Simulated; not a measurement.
**H-capped Si wires along [110]**

Level of theory: PBE (plane waves to 420 eV, PAW). Each body is periodic along its axis alone, with about 11 Å of vacuum beside it. Idealised models, cut from the bulk lattice. Each keeps the symmetry of its start and a single bulk repeat along the axis, and lower forms weren't sought. The length of that repeat is relaxed: 4.07, 3.88, 3.98 and 3.91 Å down the table, against 3.87 Å in bulk Si. The gaps therefore carry some effect of strain as well as of width.

| body | width (Å) | x = 1/width | PBE gap (eV) |
|---|---|---|---|
| 14 atoms a period | 7.0 | 0.1429 | 2.61 |
| 16 atoms a period | 8.9 | 0.1124 | 2.02 |
| 40 atoms a period | 14.3 | 0.0699 | 1.43 |
| 46 atoms a period | 16.8 | 0.0595 | withheld |

Fit a straight line in x to the 3 rows given and predict the withheld one.

A line in 1/width is a common empirical form for the confinement of capped wires. Least squares through the means (x̄ = 0.1084, ȳ = 2.020) gives y = +0.29 + 16.0 x, which misses the given rows by 0.07 eV at most. At x = 0.0595 it predicts 1.24 eV, outside the fitted range. The calculation gives 1.23 eV, so the line is off by +0.01 eV.
